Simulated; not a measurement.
zinc blende BP, (111) cell, strained to SiC (held in plane at the lattice of SiC): strain -3.71 and -3.71 % in plane, +0.78 % along the normal after relaxing.

```
CELL_PARAMETERS angstrom
      3.09703     0.00000     0.00000
     -1.54851     2.68210     0.00000
      0.00000     0.00000     7.93938
ATOMIC_POSITIONS crystal
  B  0.00000 0.00000 0.00145
  P  0.00000 0.00000 0.24855
  B  0.33333 0.66667 0.33478
  P  0.33333 0.66667 0.58188
  B  0.66667 0.33333 0.66812
  P  0.66667 0.33333 0.91522
```

Methods: PBE (plane waves to 420 eV, PAW); HSE06 (plane waves to 420 eV, PAW). Geometries and values that name no level are of the first. No spin–orbit coupling; PBE gaps are too small against experiment. Its k-point mesh 12×12×4, Fermi–Dirac width 0.01 eV. HSE06 ran on meshes of its own (9×9×3); its edges and gaps are taken over the mesh and over extra points off it, mostly where PBE has its edges.

All levels ran on one geometry.

| level | mesh | gap (eV) | valence edge over the mean potential (eV) | conduction edge (eV) |
|---|---|---|---|---|
| PBE | 12×12×4 | 0.85 | 8.29 | 9.14 |
| HSE06 | 9×9×3 | (withheld) | (withheld) | (withheld) |

Task: What belongs in the gaps?

Result: 
- HSE06, gap (eV): 1.56
- HSE06, valence edge over the mean potential (eV): 7.88
- HSE06, conduction edge (eV): 9.44
